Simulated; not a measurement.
Spinel HgCr2O4, treated with PBE (PAW).

Run with plane-wave cutoff 520 eV, 8×8×8 k mesh, Fermi–Dirac smearing 0.01 eV, spin-polarised with parallel moments, scalar-relativistic PAW data made under PBE.

Pressure at four volumes; x = ln(V/12.031 Å³). One pressure is withheld.

```json
[
 {"V (Å³/atom)": "11.550", "x": "-0.0408", "P (GPa)": "7.15"},
 {"V (Å³/atom)": "12.031", "x": "0.0000", "P (GPa)": "0.02"},
 {"V (Å³/atom)": "12.271", "x": "0.0198", "P (GPa)": "-2.99"},
 {"V (Å³/atom)": "12.512", "x": "0.0392", "P (GPa)": "?"}
]
```

Pass a parabola P(x) through the three rows shown, estimate the bulk modulus and its pressure derivative near zero pressure, and predict the withheld pressure.

Slopes between the rows: (0.02 − (7.15))/(0.0000 − (-0.0408)) = -174.75 and (-2.99 − (0.02))/(0.0198 − (0.0000)) = -152.02 GPa. Their difference over the span 0.0606 is c = 22.73/0.0606 = 375.1 GPa, so P(x) = 7.15 + (-174.75)(x − (-0.0408)) + 375.1 (x − (-0.0408))(x − (0.0000)). At the middle row B = −dP/dx = −[-174.75 + 375.1 × 0.0408] = 159.4 GPa, and B′ = dB/dP = 2c/B = 4.7. At x = 0.0392 the parabola gives -5.65 GPa; the run gives -5.66 GPa. The Birch–Murnaghan fit to the energies at all volumes has B0 = 159 GPa and B′ = 4.7.

Note: the magnetic order was assumed, not searched for or taken from measurement; functionals without U or exact exchange can leave correlated insulators metallic, so the missing gap need not be real.

Spin–orbit coupling is not included; it can shift volumes and moduli of such heavy elements.

The program is an electronic-structure code.
